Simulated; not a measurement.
```
CELL_PARAMETERS angstrom
     -6.14721     6.20050     6.16220
      6.15356    -6.20050     6.16855
      6.14721     6.20050    -6.16220
ATOMIC_POSITIONS crystal
  In 0.98885 0.24077 0.74903
  Ga 0.00978 0.50873 0.49999
  In 0.00481 0.75414 0.26162
  Ga 0.24316 0.99260 0.73866
  Ga 0.00966 0.00834 0.99873
  In 0.25748 0.24586 0.50067
  Ga 0.24179 0.49034 0.25112
  In 0.49113 0.73921 0.74917
  In 0.25825 0.75923 0.99808
  Ga 0.49606 0.00740 0.50056
  In 0.49047 0.24040 0.24826
  Ga 0.74126 0.49127 0.75105
  Ga 0.51078 0.50966 0.00145
  In 0.75786 0.75960 0.50007
  Ga 0.74040 0.99166 0.25132
  In 0.75995 0.26079 0.00192
  Sb 0.25858 0.50000 0.00858
  As 0.24100 0.75207 0.73792
  As 0.25929 0.00000 0.50929
  Sb 0.49004 0.24882 0.98834
  As 0.23997 0.24774 0.24240
  As 0.50737 0.49607 0.75793
  Sb 0.48952 0.75118 0.49123
  Sb 0.75866 0.00000 0.00866
  As 0.50665 0.99951 0.26121
  As 0.73586 0.24793 0.73893
  Sb 0.75856 0.50000 0.50856
  Sb 0.99206 0.75083 0.99338
  As 0.74466 0.75226 0.24223
  As 0.01170 0.00049 0.75714
  Sb 0.99255 0.24917 0.49123
  As 0.01186 0.50393 0.26131
```

The mixing enthalpy is taken against the end members in the zinc blende type, relaxed in the same cell and mesh, weighted by the products of the site fractions.

Level of theory: PBE (plane waves to 420 eV, PAW). Spin–orbit coupling is left out; with elements this heavy it can move edges by tenths of an eV. Its k-point mesh 3×3×3, Fermi–Dirac width 0.01 eV.

Question: Give the composition and order of this alloy cell, and its volume, bond lengths, mixing enthalpy and gap.

Answer: A 32-atom cell of (Ga,In)(As,Sb) started in the zinc blende structure, site fractions Ga 0.500, In 0.500, As 0.562, Sb 0.438, short-range order -0.33 among the nearest mixed sites of the first mixed sublattice (0 is random, a negative value favours unlike neighbours), space group C2 at the end.
The volume per atom is 29.39 Å³ and the As–In bonds (within 1.22 times the sum of covalent radii) comes out as 2.691 Å on average, from 2.668 to 2.712 (18). The As–Ga bonds (within 1.22 times the sum of covalent radii) is 2.552 Å on average, from 2.538 to 2.572 (18) and the In–Sb bonds (within 1.22 times the sum of covalent radii) is 2.807 Å on average, from 2.797 to 2.813 (14). The Ga–Sb bonds (within 1.22 times the sum of covalent radii) comes out as 2.684 Å on average, from 2.674 to 2.692 (14) and the mixing enthalpy per site of the first mixed sublattice is 83 meV. The departure of the mean lattice parameter from Vegard's line is under 0.15 %, inside the noise of the relaxations and the PBE gap over the mesh and listed points off it comes out as 0.08 eV.
